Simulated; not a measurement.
This input is the reference run, CsPbCl₃ in the cubic perovskite structure (space group Pm-3m, No. 221), computed with PBE, PAW, 420 eV (scalar-relativistic without spin-orbit coupling):

Input:
```yaml
crystal:
  lattice:
    - [5.7356046695, 0, 0]
    - [0, 5.7356046695, 0]
    - [0, 0, 5.7356046695]
  atoms:
    - { symbol: Cs, position: [0, 0, 0] }
    - { symbol: Pb, position: [0.5, 0.5, 0.5] }
    - { symbol: Cl, position: [0, 0.5, 0.5] }
    - { symbol: Cl, position: [0.5, 0.5, 0] }
    - { symbol: Cl, position: [0.5, 0, 0.5] }
basis: { ecutwfc: 420, ecutrho_ratio: 4, xc_grid: 2, fft_grid_basis: typed }
kpoints: { mp_grid: { grid: [6, 6, 6] } }
hamiltonian:
  xc: pbe
  dispersion: none
  pseudopotentials: { kind: paw }
scf: { occupations: { method: fermi_dirac, width: 0.05 }, convergence: { dr2_threshold: 0.0000000005 } }
output: { forces: true, stress: true }
```

**Question.** Write the input for this change: biaxial strain +4.30 %, plane normal [110], relaxed out of plane (Cartesian); in-plane vectors clamped, the third vector and the atoms free.

**Answer.** 
Input:
```yaml
crystal:
  lattice:
    - [5.9822356703, 0, 0]
    - [0, 8.4601588182, 0]
    - [0, 4.2300794091, 3.9684877295]
  atoms:
    - { symbol: Cs, position: [0, 0, 0] }
    - { symbol: Pb, position: [0.5, 0.5, 0] }
    - { symbol: Cl, position: [0.5, 0.5, 0.5] }
    - { symbol: Cl, position: [0, 0.5, 0] }
    - { symbol: Cl, position: [0.5, 0, 0.5] }
basis: { ecutwfc: 420, ecutrho_ratio: 4, xc_grid: 2, fft_grid_basis: typed }
kpoints: { mp_grid: { grid: [6, 6, 6] } }
hamiltonian:
  xc: pbe
  dispersion: none
  pseudopotentials: { kind: paw }
scf: { occupations: { method: fermi_dirac, width: 0.05 } }
relax: { f_tol: 0.005, max_steps: 50, cell: { stress_tol: 0.01, fix: [a, b, gamma] } }
output: { forces: true, stress: true }
checkpoint: { write: state.ck, write_every: 1000 }
```
This is the input that was run; other choices of cell and start would serve too.

No phonon test of stability was made. Many cubic perovskites are stable only at high temperature; tilts and polar distortions were not tested. This is not the structure that CsPbCl3 has at room temperature and ambient pressure.
